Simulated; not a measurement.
Here is the system:

```yaml
crystal:
  lattice:
    - [5.02430, 0.00000, 0.00000]
    - [2.51215, 4.35117, 0.00000]
    - [2.51215, -1.45039, 3.99857]
  atoms:
    - { symbol: Rb, position: [0.00000, 0.00000, 0.00000] }
    - { symbol: Br, position: [0.00000, 0.50000, 0.50000] }
```

No spin polarisation.

Method: DFT with PBE, PAW potentials and a 420 eV plane-wave cutoff, no spin-orbit coupling. k-mesh 8×8×8 (Γ-centred); smearing 0.05 eV (Fermi–Dirac).

Task: Predict the pressure, band gap and space group.

Result: The pressure (mean of the normal stresses, compression positive) comes out as -0.14 GPa. The band gap comes out as 4.14 eV and the space group is R-3m (No. 166).

The cells carry an imposed strain or load. Whether these cells are dynamically stable was not tested. The cell was made from RbBr in the rock salt structure (space group Fm-3m, No. 225) by this change: biaxial strain +1.25 %, plane normal [111], relaxed out of plane.
